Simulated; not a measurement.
Structure of amorphous Ga24O39Mo (periodic cell):

```
Ga24MoO39
1.0
    9.27942    -0.24050     0.11986
   -0.24050     9.43013    -0.09037
    0.11986    -0.09037     9.18136
Ga O Mo
24 39 1
Direct
  0.34749   0.86818   0.16453
  0.34205   0.29802   0.02161
  0.88960   0.03263   0.76676
  0.59268   0.52653   0.64792
  0.83210   0.53618   0.02286
  0.52093   0.60360   0.99656
  0.17520   0.55041   0.10950
  0.11354   0.39966   0.48239
  0.35569   0.18919   0.35169
  0.76660   0.25388   0.52624
  0.16404   0.71430   0.37074
  0.62991   0.05829   0.23836
  0.86564   0.82743   0.19632
  0.02739   0.05374   0.43094
  0.54504   0.86569   0.83080
  0.04174   0.33624   0.85413
  0.84560   0.54840   0.37743
  0.65957   0.23121   0.86993
  0.06385   0.08232   0.08200
  0.18430   0.92872   0.86820
  0.62895   0.35835   0.18512
  0.56149   0.70477   0.33925
  0.28565   0.98562   0.59417
  0.36222   0.30575   0.68206
  0.14227   0.25438   0.01329
  0.56539   0.56834   0.19298
  0.94607   0.71817   0.34070
  0.15805   0.35001   0.68371
  0.68422   0.87561   0.28435
  0.41733   0.31290   0.20668
  0.65733   0.17708   0.07753
  0.10468   0.62682   0.56087
  0.67593   0.02044   0.80191
  0.41300   0.46723   0.58550
  0.91012   0.40123   0.48846
  0.02475   0.49120   0.98633
  0.48287   0.80576   0.02216
  0.95492   0.01499   0.24087
  0.67655   0.61311   0.47701
  0.87380   0.54705   0.76644
  0.37763   0.76355   0.35717
  0.33446   0.49873   0.99320
  0.24830   0.00188   0.04775
  0.17827   0.74363   0.15854
  0.13068   0.04296   0.71563
  0.12345   0.73350   0.84997
  0.15336   0.21623   0.38688
  0.39181   0.15266   0.54692
  0.36578   0.89459   0.74708
  0.89470   0.83393   0.67690
  0.65496   0.22433   0.36066
  0.16344   0.91496   0.44610
  0.43011   0.02678   0.26802
  0.81880   0.44323   0.20783
  0.43686   0.23705   0.85524
  0.16229   0.50996   0.31420
  0.57795   0.66495   0.79964
  0.87654   0.09600   0.55692
  0.65573   0.33340   0.67485
  0.87354   0.22811   0.83599
  0.81648   0.72687   0.03305
  0.65608   0.43153   0.96928
  0.97526   0.97138   0.94145
  0.99434   0.68663   0.71539
```

Methods: PBE, scalar-relativistic without spin-orbit coupling; r2SCAN, scalar-relativistic without spin-orbit coupling; HSE06, scalar-relativistic without spin-orbit coupling. Neutral PBE cell, which sets geometry, pressure and energy: sampling: a 2×2×2 Γ-centred mesh; Fermi-Dirac width 0.02 eV; no spin polarisation. Exact exchange is cut at the faces of this 9 Å cell, which leaves hybrid gaps a finite-size error.

The cell was made by melting and quenching with the CHGNet potential and then relaxed with DFT. O atoms were pushed apart during the dynamics, to hinder bonds among them. The hot cell started wider than the set density and was brought back towards it in steps. It is the lowest in DFT energy of 2 quenches. It is a model cell: composition and starting density were chosen by hand, and all elements were melted together. No dispersion term was used. The quench was far faster than any real one, so the model tends to hold more defects than a real film. Values belong to this one cell and scatter from quench to quench. The volume was held where the preparation left it and the shape relaxed.

Problem. Give the pressure and the spacing of the highest filled and lowest empty levels.

Solution. 
```yaml
Pressure on a 2×2×2 Γ-centred mesh: 0.17 GPa
Largest force and stress component on that mesh (the relaxation ran on the zone centre alone): 0.06 eV/Å and 0.2 GPa
Level gap on a 2×2×2 Γ-centred mesh (PBE): 1.57 eV
Level gap at the zone centre (PBE): 1.59 eV
Level gap at the zone centre (r2SCAN): 2.14 eV
Level gap at the zone centre (HSE06): 3.30 eV
Distance between the nearest levels spread over more than a fifth of the atoms or a third of the atoms of their main element (six at least) (PBE, zone centre): 1.91 eV
```

Problem. At PBE and the zone centre, how localised are the states just below and above the Fermi level (participation number: the atoms over which a state spreads)?

Solution. The highest filled state is spread over 6.0 atoms' worth, largest on O61, with weights by element (charge in smoothed Voronoi cells) O 0.95, Ga 0.05, Mo 0.00. The lowest empty state is spread over 57.3 atoms' worth, largest on Ga8, with weights by element (charge in smoothed Voronoi cells) O 0.52, Ga 0.47, Mo 0.01.

At PBE the levels at the filled edge of the gap are localised (band-tail or defect states), and the nearest spread-out levels lie 1.9 eV apart at the zone centre.

Cut-offs for bonds: Ga-Ga 2.68 Å, Ga-O 2.46 Å, Ga-Mo 2.86 Å, O-O 1.58 Å, O-Mo 2.42 Å, Mo-Mo 3.04 Å. Two cations that share two anions don't count as bonded, nor two that share one unless they lie closer than Ga-Ga 2.61 Å, Ga-Mo 2.78 Å, Mo-Mo 2.95 Å.

Added carriers, by PBE, scalar-relativistic without spin-orbit coupling run with an electronic-structure code on the zone centre alone. Charged cells keep the cell fixed and stand in a uniform background, with no image correction, at a width of 0.01 eV; where the count is odd the moment is locked at 1 μB, unless the neutral cell bore moments. Each starts from the undistorted neutral geometry alone. PBE's self-interaction favours spread-out carriers, so it can miss traps that a hybrid finds.

Problem. What happens at PBE when the cell takes an extra electron and the atoms relax?

Solution. Relaxation lowers the charged cell by 0.01 eV. The largest moves are O38 0.03 Å, Ga8 0.02 Å, O47 0.02 Å, O29 0.02 Å. The level that holds the added charge spreads over 57.1 atoms' worth, most on Ga8 (weight 0.03): a carrier spread over the cell. No bond crosses its cut-off with a change of over 0.15 Å (metal-metal contacts aside). Made neutral again at that geometry, the cell lies +0.01 eV from the neutral start.

Problem. What happens at PBE when the cell takes a hole and the atoms relax?

Solution. Relaxation lowers the charged cell by 0.13 eV. The largest moves are Ga4 0.08 Å, O34 0.08 Å, O61 0.07 Å, O40 0.06 Å. The level that was emptied spreads over 8.3 atoms' worth, most on O61 (weight 0.19): a partly localised carrier. No bond crosses its cut-off with a change of over 0.15 Å (metal-metal contacts aside). Made neutral again at that geometry, the cell lies +0.17 eV from the neutral start.

A PBE run started with 1 μB on atoms that lack a bond or may hold spare charge lost its moments; other starts weren't tried.
